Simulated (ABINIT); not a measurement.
ABINIT run on Ca3AsP (Pm-3m, 5 atoms in the cell): self-consistent single point

Method: PBEsol, norm-conserving pseudopotentials (PseudoDojo nc-sr-04 PBEsol standard) (plane waves; ABINIT 10.0.3).

The input file:

```
# Ca3AsP, PseudoDojo nc-sr-04 PBEsol standard
pp_dirpath "./"
pseudos "Ca.upf, P.upf, As.upf"
acell 3*1.0
rprim
        10.2514807672    0.0000000000    0.0000000000
         0.0000000000   10.2514807672    0.0000000000
         0.0000000000    0.0000000000   10.2514807672
natom 5
ntypat 3
znucl 20 15 33
typat 1 1 1 2 3
xred
         0.0000000000    0.5000000000    0.5000000000
         0.5000000000    0.0000000000    0.5000000000
         0.5000000000    0.5000000000    0.0000000000
         0.0000000000    0.0000000000    0.0000000000
         0.5000000000    0.5000000000    0.5000000000
ecut 42
occopt 7
tsmear 0.00183747
nband 33
kptopt 1
ngkpt 4 4 4
nshiftk 1
shiftk 0 0 0
nstep 60
tolvrs 1.0e-10
prtwf 0
prtden 0
enunit 1
```

Output (repeated stretches shortened):

```
 Symmetries : space group Pm -3 m (#221); Bravais cP (primitive cubic)

 -outvars: echo values of preprocessed input variables --------
            acell      1.0000000000E+00  1.0000000000E+00  1.0000000000E+00 Bohr
             ecut      4.20000000E+01 Hartree
           enunit           1
              ixc     -116133
         kptrlatt        4    0    0      0    4    0      0    0    4
          kptrlen      4.10059231E+01
            natom           5
            nband          33
            ngfft          60      60      60
             nkpt          10
            nstep          60
             nsym          48
           ntypat           3
           occopt           7
            rprim      1.0251480767E+01  0.0000000000E+00  0.0000000000E+00
                       0.0000000000E+00  1.0251480767E+01  0.0000000000E+00
                       0.0000000000E+00  0.0000000000E+00  1.0251480767E+01
          spgroup         221
           tolvrs      1.00000000E-10
           tsmear      1.83747000E-03 Hartree
            typat      1  1  1  2  3
             xred      0.0000000000E+00  5.0000000000E-01  5.0000000000E-01
                       5.0000000000E-01  0.0000000000E+00  5.0000000000E-01
                       5.0000000000E-01  5.0000000000E-01  0.0000000000E+00
                       0.0000000000E+00  0.0000000000E+00  0.0000000000E+00
                       5.0000000000E-01  5.0000000000E-01  5.0000000000E-01
            znucl       20.00000   15.00000   33.00000

== DATASET  1 ==================================================================

 Real(R)+Recip(G) space primitive vectors, cartesian coordinates (Bohr,Bohr^-1):
 R(1)= 10.2514808  0.0000000  0.0000000  G(1)=  0.0975469  0.0000000  0.0000000
 R(2)=  0.0000000 10.2514808  0.0000000  G(2)=  0.0000000  0.0975469  0.0000000
 R(3)=  0.0000000  0.0000000 10.2514808  G(3)=  0.0000000  0.0000000  0.0975469
 Unit cell volume ucvol=  1.0773574E+03 bohr^3
 Angles (23,13,12)=  9.00000000E+01  9.00000000E+01  9.00000000E+01 degrees

 getcut: wavevector=  0.0000  0.0000  0.0000  ngfft=  60  60  60
         ecut(hartree)=     42.000   => boxcut(ratio)=   2.00620

12 -116133 2 -1 1746                          pspcod,pspxc,lmax,lloc,mmax
     nproj     2     2     2

12 -116133 2 -1 1298                          pspcod,pspxc,lmax,lloc,mmax
     nproj     2     2     2

12 -116133 2 -1 1342                          pspcod,pspxc,lmax,lloc,mmax
     nproj     2     2     2

   3.67425605E+03                                ecore*ucvol(ha*bohr**3)

_setup2: Arith. and geom. avg. npw (full set) are   14006.297   14006.270

--- !BeginCycle
solver: {iscf: 7, nstep: 60, nline: 4, wfoptalg: 0, }
tolerances: {tolvrs: 1.00E-10, }
...

     iter   Etot(hartree)      deltaE(h)  residm     vres2
 ETOT  1  -226.16103605762    -2.262E+02 1.455E+00 4.075E+02
 ETOT  2  -228.69738996973    -2.536E+00 4.273E-02 1.360E+03
 ETOT  3  -228.84108867315    -1.437E-01 1.263E-02 3.993E+02
 ETOT  4  -228.89648887238    -5.540E-02 1.156E-02 1.510E+01
 ETOT  5  -228.89848833179    -1.999E-03 6.665E-03 6.911E+00
 ETOT  6  -228.89925711377    -7.688E-04 3.473E-03 1.057E+00
   [... 8 lines left out ...]
 ETOT 15  -228.89938168683    -5.869E-11 4.717E-04 1.193E-08
 ETOT 16  -228.89938168684    -5.116E-12 6.333E-04 4.245E-09
 ETOT 17  -228.89938168685    -1.236E-11 5.449E-04 5.457E-10
 ETOT 18  -228.89938168687    -1.583E-11 7.076E-04 8.116E-10
 ETOT 19  -228.89938168687    -8.015E-12 5.954E-04 8.532E-11

 At SCF step   19       vres2   =  8.53E-11 < tolvrs=  1.00E-10 =>converged.

 Cartesian components of stress tensor (hartree/bohr^3)
  sigma(1 1)=  5.16682212E-05  sigma(3 2)=  0.00000000E+00
  sigma(2 2)=  5.16682212E-05  sigma(3 1)=  0.00000000E+00
  sigma(3 3)=  5.16682212E-05  sigma(2 1)=  0.00000000E+00

 ----iterations are completed or convergence reached----

 reduced coordinates (array xred) for    5 atoms
       0.000000000000      0.500000000000      0.500000000000
       0.500000000000      0.000000000000      0.500000000000
       0.500000000000      0.500000000000      0.000000000000
       0.000000000000      0.000000000000      0.000000000000
       0.500000000000      0.500000000000      0.500000000000
 cartesian forces (eV/Angstrom) at end:
    1     -0.00000000000000    -0.00000000000000    -0.00000000000000
    2     -0.00000000000000    -0.00000000000000    -0.00000000000000
    3     -0.00000000000000    -0.00000000000000    -0.00000000000000
    4     -0.00000000000000    -0.00000000000000    -0.00000000000000
    5     -0.00000000000000    -0.00000000000000    -0.00000000000000
 frms,max,avg= 0.0000000E+00 0.0000000E+00   0.000E+00  0.000E+00  0.000E+00 e/A
 length scales=  1.000000000000  1.000000000000  1.000000000000 bohr
              =  0.529177208590  0.529177208590  0.529177208590 angstroms
 Fermi (or HOMO) energy (eV) =   3.73829   Average Vxc (eV)=  -8.50752
 Eigenvalues (   eV  ) for nkpt=  10  k points:
 kpt#   1, nband= 33, wtk=  0.01563, kpt=  0.0000  0.0000  0.0000 (reduced coord)
 -37.48410  -37.46432  -37.46432  -30.82057  -30.82057  -30.79685  -30.79685  -30.79685
 -18.64496  -18.64496  -18.64496  -18.57124  -18.57124  -18.57124  -18.50851  -18.50851
 -18.50851   -6.93476   -4.52457    1.97282    1.97282    1.97282    3.69799    3.69799
   3.69799    3.74896    4.60088    4.60088    4.79241    4.79241    4.79241    7.25222
   7.25251
 prteigrs : prtvol=0 or 1, do not print more k-points.

--- !EnergyTerms
comment             : Components of total free energy in Hartree
kinetic             :  1.18189815389284E+02
hartree             :  8.03309204741350E+01
xc                  : -4.72993231837950E+01
Ewald energy        : -1.11760072231994E+02
psp_core            :  3.41043372820026E+00
local_psp           : -2.30321846026649E+02
non_local_psp       : -4.14492689832911E+01
internal            : -2.28899340834110E+02
'-kT*entropy'       : -4.08527628587906E-05
total_energy        : -2.28899381686873E+02
total_energy_eV     : -6.22866894039816E+03
band_energy         : -3.18107731003340E+01
...

-Cartesian components of stress tensor (GPa)         [Pressure= -1.5201E+00 GPa]
- sigma(1 1)=  1.52013129E+00  sigma(3 2)=  0.00000000E+00
- sigma(2 2)=  1.52013129E+00  sigma(3 1)=  0.00000000E+00
- sigma(3 3)=  1.52013129E+00  sigma(2 1)=  0.00000000E+00

 Calculation completed.
```

The run converged in 19 iterations.

The starting cell comes from a database of computed structures (which also holds hypothetical and non-ambient phases and stackings), without a prior relaxation at this level. The run gives no clean gap (levels at the Fermi energy touch, overlap or are partly filled at this smearing), which alone does not show that the compound is a metal.

Cost on one core of a shared machine: roughly 5 min.
